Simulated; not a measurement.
Take BP in the zinc blende structure (space group F-43m, No. 216; a = 4.491 Å) as the base. Axes: x, y, z lie along the cube axes.

Structures relaxed with LDA/PAW, scalar-relativistic without spin-orbit coupling.

Base:

Simulated powder pattern, Cu Kα1, λ = 1.54056 Å (kinematic, ideal powder, no thermal factors, no anomalous dispersion; the 8 strongest lines at most, above 2 %, up to 2θ = 90°):

```
2θ (°)  I/Imax (%)    hkl
------  ----------  -----
34.57          100  (111)
40.13           25  (200)
58.05           42  (220)
69.35           35  (311)
72.91          5.8  (222)
86.65          7.2  (400)
```

It is then changed as follows: compressive biaxial strain of 2.00 % in the plane normal to [001], as in epitaxy on a mismatched substrate; the out-of-plane cell vector and the atoms relax.

Question: Predict the new powder pattern. Reorder the axes for the indices hkl, so that k belongs to the strain normal, and h and l to the two in-plane cube axes.

Answer: 
Simulated powder pattern, Cu Kα1, λ = 1.54056 Å (kinematic, ideal powder, no thermal factors, no anomalous dispersion; the 8 strongest lines at most, above 2 %, up to 2θ = 90°):

```csv
2θ (°),I/Imax (%),hkl
34.95,100,(111)
39.74,8.8,(020)
40.98,16,(200)
58.41,29,(220)
59.35,14,(202)
69.05,12,(131)
70.76,23,(311)
73.81,5.8,(222)
```

The indices refer to the base's conventional cell with its axes reordered: k belongs to the strain normal, h and l to the in-plane axes; one index is shown for lines that coincide. The space group is now I-4m2 (No. 119).

Whether these cells are dynamically stable was not tested.
